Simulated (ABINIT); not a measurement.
A self-consistent single point of AlN (F-43m, 2 atoms in the cell) with ABINIT.

Computed with PBE, PAW (JTH v2.0 PBE PAW) (plane waves; ABINIT).

The change in words: lattice scaled by 0.98. Reference geometry:
```
CELL_PARAMETERS angstrom
      0.00000     2.19382     2.19382
      2.19382     0.00000     2.19382
      2.19382     2.19382     0.00000
ATOMIC_POSITIONS crystal
  Al 0.00000 0.00000 0.00000
  N  0.75000 0.75000 0.75000
```

Reference input (self-consistent single point, DFT, PBE, plane waves, PAW (JTH v2.0 PBE PAW)): pseudos = [Al.GGA_PBE-JTH.xml, N.GGA_PBE-JTH.xml]; ecut = 26 Ha; pawecutdg = 52 Ha; pawxcdev = 0; ixc = 11; occopt = 3; tsmear = 0.00183747 Ha; ngkpt = 9 9 9; nshiftk = 1; shiftk = 0 0 0; potentials = JTH v2.0 PBE PAW; nband = 9. This run's input differs from it in these lines:

```diff
@@ -3,3 +3,3 @@
 pseudos "Al.GGA_PBE-JTH.xml, N.GGA_PBE-JTH.xml"
-acell 5.8629400060 5.8629400060 5.8629400060
+acell 5.7456824352 5.7456824352 5.7456824352
 rprim
@@ -7,3 +7,3 @@
          0.7071067812   -0.0000000000    0.7071067812
-         0.7071067812    0.7071067812    0.0000000000
+         0.7071067812    0.7071067812   -0.0000000000
 natom 2
```

Output, abridged:

```
--- !BeginCycle
solver: {iscf: 17, nstep: 50, nline: 4, wfoptalg: 10, }
tolerances: {tolvrs: 1.00E-10, }
...

     iter   Etot(hartree)      deltaE(h)  residm     nres2
 ETOT  1  -12.297344254756    -1.230E+01 1.030E-01 4.567E+01
 ETOT  2  -12.238143777134     5.920E-02 1.447E-02 9.320E+00
 ETOT  3  -12.231290592727     6.853E-03 8.166E-04 8.592E-01
 ETOT  4  -12.231468502130    -1.779E-04 3.407E-05 2.934E-02
 ETOT  5  -12.231455527669     1.297E-05 1.106E-05 1.463E-03
   [... 3 lines left out ...]
 ETOT  9  -12.231460519282    -8.414E-10 1.670E-05 4.080E-08
 ETOT 10  -12.231460519239     4.252E-11 2.681E-05 7.938E-09
 ETOT 11  -12.231460519235     3.780E-12 2.442E-05 4.441E-10
 ETOT 12  -12.231460519235     5.507E-13 3.891E-05 6.750E-11
 At SCF step   12       nres2   =  6.75E-11 < tolvrs=  1.00E-10 =>converged.

 Cartesian components of stress tensor (hartree/bohr^3)
  sigma(1 1)= -5.57316152E-04  sigma(3 2)=  0.00000000E+00
  sigma(2 2)= -5.57316152E-04  sigma(3 1)=  0.00000000E+00
  sigma(3 3)= -5.57316152E-04  sigma(2 1)=  0.00000000E+00

 ----iterations are completed or convergence reached----

 reduced coordinates (array xred) for    2 atoms
       0.000000000000      0.000000000000      0.000000000000
       0.750000000000      0.750000000000      0.750000000000
 cartesian forces (eV/Angstrom) at end:
    1      0.00000000000000    -0.00000000000000    -0.00000000000000
    2     -0.00000000000000    -0.00000000000000     0.00000000000000
 frms,max,avg= 1.0869671E-29 1.3312574E-29   0.000E+00  0.000E+00  0.000E+00 e/A
   [... lines left out ...]
 Fermi (or HOMO) energy (hartree) =   0.34507   Average Vxc (hartree)=  -0.40026
   [... lines left out ...]
'-kT*entropy'       :  6.27197734990681E-16
total_energy        : -1.22314591843090E+01
total_energy_eV     : -3.32834931032154E+02
...

-Cartesian components of stress tensor (GPa)         [Pressure=  1.6397E+01 GPa]
- sigma(1 1)= -1.63968045E+01  sigma(3 2)=  0.00000000E+00
- sigma(2 2)= -1.63968045E+01  sigma(3 1)=  0.00000000E+00
- sigma(3 3)= -1.63968045E+01  sigma(2 1)=  0.00000000E+00

 Calculation completed.
```

The run converged in 12 iterations. Against the reference run the free energy rises by 35.6 meV/atom, the pressure goes from 2.49 to 16.40 GPa and the gap on the mesh goes from 3.475 to 3.513 eV. The odd Γ-centred 9 × 9 × 9 mesh misses the X point, where zincblende AlN has its conduction-band minimum, so both values lie above the true indirect gap at this level.

The starting cell comes from a database of computed structures (which also holds hypothetical and non-ambient phases and stackings), without a prior relaxation at this level. Its lattice was rescaled by a random factor within 2.5 % of one. For this run, on top of that: lattice scaled by 0.98. With a pressure of about 16 GPa the cell is away from its equilibrium volume at this level.
